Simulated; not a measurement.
Start of a relaxation of hcp Y (0 0 1) on cubic ZrO2 (1 1 1) (film strained to the substrate, started from cuts of the bulks and a machine-learned relaxation; slabs O10Zr4 and Y4, which can lie off the formulas), prepared with a machine-learned potential:

```xyz
18
Lattice="3.6176 0.0000 -0.0078 1.8088 3.1329 0.0124 1.9103 1.4468 24.4008" Properties=species:S:1:pos:R:3 pbc="T T T"
O      2.0153     0.9303     1.9673
O      3.8151     1.9849     0.1978
O      3.8375     1.9555     4.9097
O      2.0213     3.0099     3.4844
O      2.0412     2.9839     7.9544
O      2.0345     0.9025     6.4168
O      2.0459     0.8848    10.8822
O      3.8540     1.9334     9.4676
O      3.8415     1.9443    14.3234
O      2.0475     2.9673    12.4110
Zr     3.8277     1.9698     2.7619
Zr     2.0383     2.9925     5.7272
Zr     2.0524     0.8956     8.7028
Zr     3.8569     1.9287    11.6424
Y      5.6450     0.9025    14.9482
Y      3.4133     2.1376    18.0703
Y      5.1654     1.0765    20.8849
Y      3.9116     2.3898    23.9809
```

All values below come from PBE (plane waves to 420 eV, PAW). No spin–orbit coupling; the runs are not spin-polarised. Its k-point mesh 10×10×1, Fermi–Dirac width 0.05 eV.

Held fixed: cell quantities a, b, gamma; free forces relaxed under 0.04 eV/Å.

Question: What does it relax into, and how much energy is released?

Answer: The energy falls by 0.388 eV, and the end has space group P1.

```xyz
18
Lattice="3.6158 -0.0012 0.1119 1.8075 3.1320 0.1026 2.7166 1.6828 24.4156" Properties=species:S:1:pos:R:3 pbc="T T T"
O      2.4789     1.1106     2.1434
O      4.3410     2.1799     0.5605
O      4.1937     2.1096     5.1120
O      2.4328     3.1771     3.6234
O      2.2898     3.1084     8.0388
O      2.3390     1.0437     6.5187
O      2.1961     0.9755    10.9237
O      4.0509     2.0413     9.5570
O      3.8908     1.9662    14.2932
O      2.1486     3.0413    12.4460
Zr     4.2642     2.1433     2.9174
Zr     2.3624     3.1430     5.8042
Zr     2.2669     1.0091     8.7356
Zr     3.9808     2.0087    11.7219
Y      5.6812     0.9132    14.8632
Y      3.7345     1.8964    18.0404
Y      5.4225     0.8050    20.9533
Y      5.2714     2.8292    24.2519
```
